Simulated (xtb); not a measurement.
xtb 6.7.1, GFN1-xTB: Nb(NtBu)(OMe)2(NMe2) (C[O][Nb](=[N]C(C)(C)C)([O]C)[N](C)C), 34 atoms. The geometry is a generated start, not checked to be a minimum at this level.

- method = GFN1-xTB
- --acc = 1 (default)
- --etemp (K) = 300 (default)
- detailed input (--input) = none: ANC optimiser, Lindh (1995) Hessian, microcycle=20, maxdispl=1.0, hlow=0.01 (default)
- basis functions = 100
- valence electrons = 80

Charge 0 and multiplicity 1 are set for this test and not shown to be the ground state.

The structure is relaxed from this start with --opt LEVEL for the levels crude, sloppy, loose, lax, normal, tight, vtight, extreme, once each. Up to the end of the extreme run atoms move by at most 1.0 Å along an axis.

### Question
Which level is enough to come within 1 meV of the tightest end point?

### Answer
tight: 67 cycles against 85, ending 0.075 meV above.

```
level    cycles  energy above the extreme run (meV)  gradient norm (eV/Å)
-------  ------  ----------------------------------  --------------------
crude         4                                  29                  0.18
sloppy        6                                  23                  0.16
loose        11                                  14                 0.090
lax          16                                 8.6                 0.050
normal       22                                 6.9                 0.016
tight        67                               0.075                 0.010
vtight       77                               0.021                0.0027
extreme      85                                   —               0.00084
```
